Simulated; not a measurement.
The parent structure is C in the diamond structure (space group Fd-3m, No. 227; a = 3.560 Å).

Method: r2SCAN, spin-orbit coupling left out.

One change was made to it. Results:

The Fermi level relative to the doped band's edge (positive inside the band; to 0.05 eV) amounts to +0.95 eV; the gap between the host's bands rises by 0.06 eV, from 4.36 eV to 4.43 eV; the gap character remains indirect, Γ → a point along ⟨100⟩, 1.27 Å⁻¹ from Γ.

Task: What was done to the base?
A) holes 7.0×10^20 cm⁻³
B) holes 2.0×10^22 cm⁻³
C) electrons 1.5×10^21 cm⁻³
D) electrons 2.0×10^22 cm⁻³
E) holes 7.0×10^21 cm⁻³

Result: E, holes 7.0×10^21 cm⁻³. For comparison, the Fermi level from band edge in the other runs: holes 2.0×10^22 cm⁻³ gives +1.75 eV; holes 7.0×10^20 cm⁻³ gives +0.20 eV; electrons 2.0×10^22 cm⁻³ gives +1.30 eV; electrons 1.5×10^21 cm⁻³ gives +0.30 eV.

Charged cell with a jellium background: band edges are those of the host's band count, and energies are not comparable with the neutral cell. Each relaxation kept the symmetry of its starting cell; stability was not tested.
